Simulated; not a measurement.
System: antifluorite Li₂Te. Method: PBEsol (PAW).

Numerical settings: plane-wave cutoff 520 eV, 10×10×10 k mesh, Fermi–Dirac smearing 0.01 eV, scalar-relativistic PAW data made under PBE.

Cell (relaxed at this level):

```yaml
crystal:
  lattice:
    - [0.00000, 3.22219, 3.22219]
    - [3.22219, 0.00000, 3.22219]
    - [3.22219, 3.22219, 0.00000]
  atoms:
    - { symbol: Li, position: [0.25000, 0.25000, 0.25000] }
    - { symbol: Li, position: [0.75000, 0.75000, 0.75000] }
    - { symbol: Te, position: [0.00000, 0.00000, 0.00000] }
```

**Question.** Give the computed bulk modulus B0, band gap, smallest direct gap on the k points sampled and pressure derivative B′ of the bulk modulus.

**Answer.** 
bulk modulus B0: 27.2 GPa
band gap: 2.35 eV
smallest direct gap on the k points sampled: 3.14 eV
pressure derivative B′ of the bulk modulus: 3.9

Spin–orbit coupling is not included; with these elements it can move the gap by several tenths of an eV or more.

The computed numbers hold no vibrational or temperature effects.
